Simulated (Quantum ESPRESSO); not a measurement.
Output of a Quantum ESPRESSO run (abridged):

```
     file Y.pz-spn-rrkjus_psl.1.0.0.UPF: wavefunction(s)  4S renormalized
     file Co.pz-n-rrkjus_psl.1.0.0.UPF: wavefunction(s)  3D renormalized
     file Co.pz-n-rrkjus_psl.1.0.0.UPF: wavefunction(s)  3D renormalized
     Message from routine setup:
     using ibrav=0 with symmetry is DISCOURAGED, use correct ibrav instead
     G-vector sticks info
     --------------------
     sticks:   dense  smooth     PW     G-vecs:    dense   smooth      PW
     Sum        4997    2849    827               166097    71703   11257

     bravais-lattice index     =            0
     lattice parameter (alat)  =      18.0746  a.u.
     unit-cell volume          =    1302.5236 (a.u.)^3
     number of atoms/cell      =           18
     number of atomic types    =            4
     number of electrons       =       120.00
     number of Kohn-Sham states=           72
     kinetic-energy cutoff     =      55.0000  Ry
     charge density cutoff     =     385.0000  Ry
     scf convergence threshold =      1.0E-10
     mixing beta               =       0.4000
     number of iterations used =            8  plain     mixing
     Exchange-correlation= LDA
                           (   1   1   0   0   0   0   0)

     crystal axes: (cart. coord. in units of alat)
               a(1) = (   0.258290   0.149124   0.954488 )
               a(2) = (  -0.258290   0.149124   0.954488 )
               a(3) = (   0.000000  -0.298248   0.954488 )

     reciprocal axes: (cart. coord. in units 2 pi/alat)
               b(1) = (  1.935805  1.117638  0.349227 )
               b(2) = ( -1.935805  1.117638  0.349227 )
               b(3) = (  0.000000 -2.235275  0.349227 )

     ./Y.pz-spn-rrkjus_psl.1.0.0.UPF
     Pseudo is Ultrasoft + core correction, Zval = 11.0
     Using radial grid of 1223 points,  6 beta functions with:
     Q(r) pseudized with 0 coefficients

     ./Co.pz-n-rrkjus_psl.1.0.0.UPF
   [... lines left out ...]
        k(    1) = (   0.0000000   0.0000000   0.0000000), wk =   0.0156250
        k(    2) = (   0.0000000  -0.5588188   0.0873068), wk =   0.0937500
        k(    3) = (   0.0000000   1.1176375  -0.1746136), wk =   0.0468750
        k(    4) = (  -0.4839512  -0.2794094   0.1746136), wk =   0.0937500
        k(    5) = (  -0.4839512   1.3970469  -0.0873068), wk =   0.1875000
        k(    6) = (  -0.4839512   0.8382282  -0.0000000), wk =   0.0937500
        k(    7) = (   0.9679025   0.5588188  -0.3492272), wk =   0.0468750
        k(    8) = (   0.0000000   0.0000000   0.2619204), wk =   0.0312500
        k(    9) = (   0.0000000   1.6764563  -0.0000000), wk =   0.0937500
        k(   10) = (   0.0000000   1.1176375   0.0873068), wk =   0.0937500
        k(   11) = (   1.4518537   0.8382282  -0.2619204), wk =   0.0937500
        k(   12) = (   1.4518537   0.2794094  -0.1746136), wk =   0.0937500
        k(   13) = (   0.0000000   0.0000000  -0.5238409), wk =   0.0156250

     Dense  grid:   166097 G-vectors     FFT dimensions: ( 120, 120, 120)

     Smooth grid:    71703 G-vectors     FFT dimensions: (  90,  90,  90)

     Initial potential from superposition of free atoms

     starting charge     119.9876, renormalised to     120.0000
     Self-consistent Calculation

     iteration #  1     ecut=    55.00 Ry     beta= 0.40
     Davidson diagonalization with overlap
     ethr =  1.00E-02,  avg # of iterations =  2.0

     total energy              =    -940.18200184 Ry
     estimated scf accuracy    <       2.08092035 Ry

     total magnetization       =    10.82 Bohr mag/cell
     absolute magnetization    =    12.19 Bohr mag/cell

     iteration #  2     ecut=    55.00 Ry     beta= 0.40
     Davidson diagonalization with overlap
     ethr =  1.73E-03,  avg # of iterations =  6.8

     total energy              =    -939.78612783 Ry
     estimated scf accuracy    <      12.21284947 Ry

     total magnetization       =    13.36 Bohr mag/cell
     absolute magnetization    =    15.78 Bohr mag/cell

     iteration #  3     ecut=    55.00 Ry     beta= 0.40
     Davidson diagonalization with overlap
     ethr =  1.73E-03,  avg # of iterations =  3.6

     total energy              =    -940.73786390 Ry
     estimated scf accuracy    <       6.30739704 Ry

   [... lines left out ...]
     atom   1 (R=0.104)  charge=  7.7081  magn= -0.0681
     atom   2 (R=0.104)  charge=  7.7081  magn= -0.0681
     atom   3 (R=0.104)  charge=  7.6959  magn= -0.0748
     atom   4 (R=0.074)  charge=  5.8604  magn=  1.1246
     atom   5 (R=0.074)  charge=  5.8604  magn=  1.1246
     atom   6 (R=0.074)  charge=  5.8604  magn=  1.1246
     atom   7 (R=0.074)  charge=  5.8604  magn=  1.1246
     atom   8 (R=0.074)  charge=  5.8604  magn=  1.1246
     atom   9 (R=0.074)  charge=  5.8604  magn=  1.1246
     atom  10 (R=0.074)  charge=  5.8479  magn=  1.2576
     atom  11 (R=0.074)  charge=  5.8479  magn=  1.2576
     atom  12 (R=0.071)  charge=  5.7290  magn= -0.0800
     atom  13 (R=0.071)  charge=  0.8722  magn= -0.0010
     atom  14 (R=0.071)  charge=  0.8722  magn= -0.0010
     atom  15 (R=0.071)  charge=  0.8722  magn= -0.0010
     atom  16 (R=0.071)  charge=  0.8722  magn= -0.0010
     atom  17 (R=0.071)  charge=  0.8722  magn= -0.0010
     atom  18 (R=0.071)  charge=  0.8722  magn= -0.0010
     End of self-consistent calculation

 ------ SPIN UP ------------

          k = 0.0000 0.0000 0.0000 (  8921 PWs)   bands (ev):

   -30.2438 -30.2011 -29.6292 -10.4497 -10.4093 -10.4093 -10.3230 -10.2714
   -10.2714  -9.7489  -9.7489  -9.7230   2.3092   4.5756   5.3677   6.1836
     6.1836   6.2106   6.2106   7.3500   7.4478   7.7704   8.3747   8.5730
     8.5730   8.5816   8.6315   8.6609   8.6609   8.7410   8.7410   9.0962
     9.0962   9.1065   9.1065   9.3511   9.3511  10.0141  10.0141  10.1153
    10.1545  10.1545  10.2027  10.2052  10.3804  10.3804  10.7549  10.7549
    10.8099  10.8169  10.8455  10.8686  10.8686  10.9019  10.9019  11.0193
    11.0193  11.2591  11.2591  11.7711  11.7711  11.9555  11.9558  12.2706
    12.2706  12.4776  12.7273  12.7273  12.8132  13.2698  13.2698  13.3607

          k = 0.0000-0.5588 0.0873 (  8973 PWs)   bands (ev):

   -30.2379 -30.2061 -29.6288 -10.4769 -10.4539 -10.4300 -10.2961 -10.2613
   -10.2589  -9.7615  -9.7498  -9.7237   2.8292   4.8770   5.5604   5.9918
     6.0090   6.3434   6.4717   7.6298   7.6981   7.7728   8.4309   8.4790
     8.5614   8.6557   8.7492   8.7750   8.8467   8.8874   8.9440   8.9636
     9.0081   9.1192   9.3877   9.4144   9.4251   9.6715   9.8335   9.8663
     9.9568  10.0948  10.1418  10.2547  10.3005  10.3186  10.3752  10.4174
    10.5034  10.6211  10.6219  10.6932  10.7535  10.7701  10.8552  10.9252
    10.9903  11.1254  11.1784  11.2722  11.3247  11.5841  11.7655  11.7783
    11.9841  12.5162  12.7193  12.7430  13.1268  13.3342  13.4623  13.7144

   [... 11 blocks of this kind left out ...]

 ------ SPIN DOWN ----------

          k = 0.0000 0.0000 0.0000 (  8921 PWs)   bands (ev):

   -30.3059 -30.2632 -29.6987 -10.5233 -10.4824 -10.4824 -10.4001 -10.3447
   -10.3447  -9.8244  -9.8244  -9.8158   2.3289   4.6282   5.4903   6.2449
     6.2449   6.3134   6.3134   7.7826   8.2310   8.6780   9.0155   9.3469
     9.3940   9.3940   9.4121   9.4776   9.4776   9.5861   9.5861   9.9713
     9.9713  10.0398  10.0398  10.1173  10.1173  10.4043  10.4418  10.4418
    11.0983  11.2732  11.2732  11.3479  11.3479  11.4009  11.5626  11.7584
   [... lines left out ...]
     the Fermi energy is    11.9811 ev
!    total energy              =    -941.10602972 Ry
     total magnetization       =     9.23 Bohr mag/cell
     absolute magnetization    =    11.40 Bohr mag/cell
   [... lines left out ...]
     atom    6 type  2   force =    -0.00024672    0.00014244   -0.00646883
     atom    7 type  2   force =     0.00024672   -0.00014244    0.00646883
     atom    8 type  2   force =     0.00000000   -0.00028489   -0.00646883
     atom    9 type  2   force =     0.00000000    0.00028489    0.00646883
     atom   10 type  2   force =     0.00000000    0.00000000    0.00007654
     atom   11 type  2   force =     0.00000000    0.00000000   -0.00007654
     atom   12 type  3   force =    -0.00000000    0.00000000   -0.00000000
     atom   13 type  4   force =     0.00346819    0.00200236   -0.00250036
     atom   14 type  4   force =    -0.00346819   -0.00200236    0.00250036
     atom   15 type  4   force =    -0.00346819    0.00200236   -0.00250036
     atom   16 type  4   force =     0.00346819   -0.00200236    0.00250036
     atom   17 type  4   force =     0.00000000   -0.00400472   -0.00250036
     atom   18 type  4   force =     0.00000000    0.00400472    0.00250036

     Total force =     0.022880     Total SCF correction =     0.000013

          total   stress  (Ry/bohr**3)                   (kbar)     P=     -117.43
  -0.00077831   0.00000000   0.00000000         -114.49        0.00        0.00
   0.00000000  -0.00077831   0.00000000            0.00     -114.49        0.00
   0.00000000   0.00000000  -0.00083827            0.00        0.00     -123.31

   JOB DONE.
```

### Question
What input produced this log?

### Answer
Other spellings and defaults could give the same log, and not every line can be read from it. The input that was run (DFT, LDA (PZ), plane waves, PSlibrary ultrasoft (LDA) pseudopotentials):

```fortran
&CONTROL
 calculation = 'scf'
 prefix = 'YCo3H2'
 outdir = './out'
 pseudo_dir = './'
 tprnfor = .true.
 tstress = .true.
/
&SYSTEM
 ibrav = 0
 nat = 18
 ntyp = 4
 ecutwfc = 55
 ecutrho = 385
 occupations = 'smearing'
 smearing = 'fd'
 degauss = 0.0073499
 nspin = 2
 starting_magnetization(2) = 0.333
/
&ELECTRONS
 conv_thr = 1.0d-10
 mixing_beta = 0.4
/
ATOMIC_SPECIES
Y     88.9058  Y.pz-spn-rrkjus_psl.1.0.0.UPF
Co1   58.9332  Co.pz-n-rrkjus_psl.1.0.0.UPF
Co2   58.9332  Co.pz-n-rrkjus_psl.1.0.0.UPF
H      1.0080  H.pz-rrkjus_psl.1.0.0.UPF
CELL_PARAMETERS {bohr}
   4.6685023059     2.6953610631    17.2520146595
  -4.6685023059     2.6953610631    17.2520146595
   0.0000000000    -5.3907221261    17.2520146595
ATOMIC_POSITIONS {crystal}
Y     0.1280700000    0.1280700000    0.1280700000
Y     0.8719300000    0.8719300000    0.8719300000
Y     0.0000000000    0.0000000000    0.0000000000
Co1   0.0732200000    0.5708950000    0.5708950000
Co1   0.9267800000    0.4291050000    0.4291050000
Co1   0.5708950000    0.0732200000    0.5708950000
Co1   0.4291050000    0.9267800000    0.4291050000
Co1   0.5708950000    0.5708950000    0.0732200000
Co1   0.4291050000    0.4291050000    0.9267800000
Co1   0.6679470000    0.6679470000    0.6679470000
Co1   0.3320530000    0.3320530000    0.3320530000
Co2   0.5000000000    0.5000000000    0.5000000000
H     0.1405900000    0.6314100000    0.6314100000
H     0.8594100000    0.3685900000    0.3685900000
H     0.6314100000    0.1405900000    0.6314100000
H     0.3685900000    0.8594100000    0.3685900000
H     0.6314100000    0.6314100000    0.1405900000
H     0.3685900000    0.3685900000    0.8594100000
K_POINTS {automatic}
4 4 4  0 0 0
```

The starting cell comes from a database of computed structures (which also holds hypothetical and non-ambient phases and stackings), without a prior relaxation at this level. The magnetic order is the one reached from the typed start; others were not searched systematically. With a pressure of about -12 GPa the cell is away from its equilibrium volume at this level.
